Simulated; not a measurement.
# Band offsets of partners grown on SrZrO3 (001), cubic perovskite type

Each partner is strained to SrZrO3; offsets are the partner's edge less that of SrZrO3.

Plane-wave PAW runs of the program at 420 eV without spin–orbit coupling: superlattices relaxed at PBE give the line-up of the potential, and HSE06 the edges of the strained bulks, on coarser meshes and at the points of PBE's edges. Conduction edges are the lowest valleys, and lattices are PBE's, which mostly lie over measured ones. Materials are held in the type named, stable or not.

The perovskites are held untilted and nonpolar by symmetry. This matters most for SrTiO3, which is stretched strongly, to 4.17 Å in the plane against 3.82 Å across it, and would turn polar if let free.

The rows are some of the partners computed. Left out are junctions whose potential tilts or whose layers aren't bulk-like in the middle, (001) pairs without a common atom, and valence offsets over 3.5 eV, where the line-up is doubtful.

Partners: BaZrO3, SrHfO3, SrSnO3, SrTiO3.

Question: Order them by their valence edge, lowest first.

Answer: SrSnO3 (-0.28 eV), BaZrO3 (-0.14 eV), SrHfO3 (-0.03 eV), SrTiO3 (+0.21 eV)
